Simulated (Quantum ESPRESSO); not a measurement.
Worked example: relaxation of the atoms of Al3Sc (P1, 4 atoms in the cell) in Quantum ESPRESSO.

Computed with PBE, GBRV 1.5 ultrasoft (PBE) pseudopotentials (plane waves; Quantum ESPRESSO).

This input was run:

```fortran
&CONTROL
  calculation = 'relax'
  outdir = './tmp/'
  pseudo_dir = './'
  verbosity = 'high'
  forc_conv_thr = 1.2e-03
/
&SYSTEM
  ibrav = 0
  nat = 4
  ntyp = 2
  ecutwfc = 50
  ecutrho = 400
  occupations = 'smearing'
  smearing = 'marzari-vanderbilt'
  degauss = 0.0099958
/
&ELECTRONS
  conv_thr = 7.3e-05
/
&IONS
/
ATOMIC_SPECIES
Sc    44.9559  sc_pbe_v1.uspp.F.UPF
Al    26.9815  al_pbe_v1.uspp.F.UPF
CELL_PARAMETERS {angstrom}
   4.168470000     0.000000000     0.000000000
   0.000000000     4.168470000     0.000000000
   0.000000000     0.000000000     4.168470000
ATOMIC_POSITIONS {angstrom}
Sc   -0.045402975   -0.020521378    0.048579349
Al    0.065344936    2.037214658    1.996184408
Al    2.082330009    0.046136626    2.122389006
Al    2.066198030    2.105644262    0.001317237
K_POINTS {automatic}
6 6 6  0 0 0
```

Output, abridged:

```
     Self-consistent Calculation

     iteration #  1     ecut=    50.00 Ry     beta= 0.70

---- Real-time Memory Report at c_bands before calling an iterative solver
           250 MiB given to the printing process from OS
           106 MiB allocation reported by mallinfo(arena+hblkhd)
------------------

     Threshold (ethr) on eigenvalues was too large:
     Diagonalizing with lowered threshold

---- Real-time Memory Report at c_bands before calling an iterative solver
           322 MiB given to the printing process from OS
           124 MiB allocation reported by mallinfo(arena+hblkhd)
------------------

   [... lines left out ...]

     iteration #  5     ecut=    50.00 Ry     beta= 0.70

---- Real-time Memory Report at c_bands before calling an iterative solver
           331 MiB given to the printing process from OS
           131 MiB allocation reported by mallinfo(arena+hblkhd)
------------------
     c_bands:  1 eigenvalues not converged
     c_bands:  1 eigenvalues not converged
     c_bands:  1 eigenvalues not converged
     c_bands:  1 eigenvalues not converged
     c_bands:  1 eigenvalues not converged
     c_bands:  1 eigenvalues not converged
     c_bands:  1 eigenvalues not converged

     negative rho (up, down):  5.176E-07 0.000E+00
     End of self-consistent calculation

     the Fermi energy is     8.6933 ev

!    total energy              =    -114.57269166 Ry
     estimated scf accuracy    <       0.00000563 Ry
     smearing contrib. (-TS)   =      -0.00085862 Ry
     internal energy E=F+TS    =    -114.57183304 Ry

     convergence has been achieved in   5 iterations

     negative rho (up, down):  5.176E-07 0.000E+00

     Forces acting on atoms (cartesian axes, Ry/au):

     atom    1 type  1   force =     0.01352722    0.00467477   -0.02006335
     atom    2 type  2   force =    -0.01213604    0.00949453    0.02473137
     atom    3 type  2   force =    -0.00242077   -0.00901330   -0.00190734
     atom    4 type  2   force =     0.00102959   -0.00515600   -0.00276069

     Total force =     0.039780     Total SCF correction =     0.009424
   [... lines left out ...]
     the Fermi energy is     8.7016 ev
!    total energy              =    -114.57818191 Ry
     Total force =     0.000775     Total SCF correction =     0.000117
     bfgs converged in   9 scf cycles and   8 bfgs steps
     Final energy             =    -114.5781819150 Ry
   [... lines left out ...]

     File ./tmp/pwscf.bfgs deleted, as requested
Begin final coordinates

ATOMIC_POSITIONS (angstrom)
Sc               0.0001452240       -0.0000113443       -0.0003412939
Al               0.0010663152        2.0848321164        2.0864505109
Al               2.0834481711        0.0005914695        2.0834180452
Al               2.0838102896        2.0830619264       -0.0010572622
End final coordinates

   JOB DONE.
```

The run converged.  The full log also holds: “c_bands:  1 eigenvalues not converged”. The full log also holds: “SCF correction compared to forces is large: reduce conv_thr to get better values”.

Summary of the result:
Free energy E − TS: -1558.9156 eV
Fermi level (on the code's own zero): 8.70 eV
Largest force (vector length): 0.015 eV/Å
Relaxation steps: 8

The starting cell has typed, rounded lattice constants, without a prior relaxation at this level. Its lattice was rescaled by a random factor within 2.5 % of one. For this run, on top of that: atoms moved at random.

Cost on one core of a shared machine: roughly 2 min.
